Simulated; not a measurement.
Cl on the 1x1 (0001) surface of hexagonal WC (cut with top plane W), one in a 2x1 cell, started at the site 'over C at depth 1.4 Å'

Host crystal: hexagonal WC, a metal or without a clear band gap (PBE).

All values below come from PBE (plane waves to 420 eV, PAW).

Set-up: 15 atoms, 8.4 Å thick at the start under the adsorbate (thin: gaps and levels are the slab's own); mesh 6x12x1; 0.1 eV smearing; dipole correction on; 6 atoms held, the rest relaxed; held to the start's symmetry, so lower structures may exist; no spin, no spin-orbit, no U, no dispersion correction. At the end it is bonded to 3 W. In PBE it is, or lies within 0.03 eV of, the lowest of the starts that converged.

```yaml
adsorption energy against ½ Cl2(g): -2.38 eV
work_function_of_the_top_face: 3.49 eV
change_of_the_work_function: -1.41 eV
change_of_the_step_from_the_bottom_to_the_top_vacuum_level_against_the_clean_slab: -1.39 eV
energy_released_by_relaxation: 0.32 eV
height of the binding atom over the mean of the host atoms within 0.3 Å of the top one: 1.810 Å
nearest_host_atoms_of_the_binding_atom (each atom of the cell listed once, though one W binds twice through its periodic image): W at 2.49 Å, W at 2.50 Å, C at 3.15 Å
largest_move_of_a_host_atom: 0.05 Å
cost: roughly 9 core-minutes
```

A negative adsorption energy means that the adsorbate is more stable on the surface than in its reference.
